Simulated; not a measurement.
## A computed series for ZnInGaO4: pressure series

The reference is ZnInGaO₄ (space group R3m, No. 160; a = 3.356 Å, c = 26.111 Å (hexagonal axes)). This is an ordered model with Ga and Zn in separate layers; in the real crystal they share the same sites at random.

Cell and atoms are relaxed at each pressure.

Method: Kohn–Sham DFT with the PBE functional, run with PAW and 420 eV plane waves, no SOC.

Notes on the quantities. enthalpy: H = E + PV relative to the base's energy.

```csv
case,enthalpy,lattice parameter a,band gap,width of the top valence band
base,–,3.356 Å,1.11 eV,0.45 eV
pressure 0.9 GPa,+0.07 eV/atom,3.350 Å,1.14 eV,0.45 eV
pressure 2.1 GPa,+0.16 eV/atom,(withheld),1.16 eV,(withheld)
pressure 9 GPa,+0.66 eV/atom,3.300 Å,(withheld),0.53 eV
pressure 15 GPa,+1.09 eV/atom,3.269 Å,1.43 eV,(withheld)
pressure 22.5 GPa,+1.60 eV/atom,3.235 Å,1.56 eV,0.62 eV
```

Q: Fill in the withheld entries from the trend.

A: 
- pressure 2.1 GPa, lattice parameter a: 3.342 Å
- pressure 2.1 GPa, width of the top valence band: 0.47 eV
- pressure 9 GPa, band gap: 1.32 eV
- pressure 15 GPa, width of the top valence band: 0.57 eV

Load acts through the strain it causes; cell and atoms are relaxed under it. Whether these cells are dynamically stable was not tested. No other phases were tried under pressure.
